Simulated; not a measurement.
InP (Imm2), r2SCAN with spin-orbit coupling, rigid bands: Condition of this run: uniaxial stress along [110] of 3 GPa (compression positive) (the target of the relaxation). band gap 0.98 eV, N_c = 6.58e17 cm⁻³ and N_v = 9.30e18 cm⁻³ at 300 K, conductivity masses along x (a = (-0.05, 2.89, 2.99) Å; b = (2.89, -0.05, 2.99) Å; c = (2.84, 2.84, 0.00) Å) of 0.0916 mₑ (electrons) and 0.230 mₑ (holes). Take k_BT = 0.02585 eV.

Question: What thermal injection velocity √(2k_BT/πm) limits a ballistic channel along the direction named?

Answer: 1.78e7 cm/s for electrons and 1.12e7 cm/s for holes, a ratio of √(m_h/m_e) = 1.58, for dilute carriers.

Question: Find the intrinsic carrier density and the intrinsic Fermi level.

Answer: n_i = √(N_c N_v) exp(−E_g/2k_BT) = 2.47e18 × exp(−18.95) = 1.5e10 cm⁻³. The level lies (k_BT/2) ln(N_v/N_c) = 34 meV from mid-gap (positive towards the conduction band). Each 0.1 eV added to the gap lowers n_i by a factor of 6.9.

Rigid, parabolic bands with the computed gap; masses take one relaxation time for all states. Geometry: cell and atoms relaxed with PBEsol.
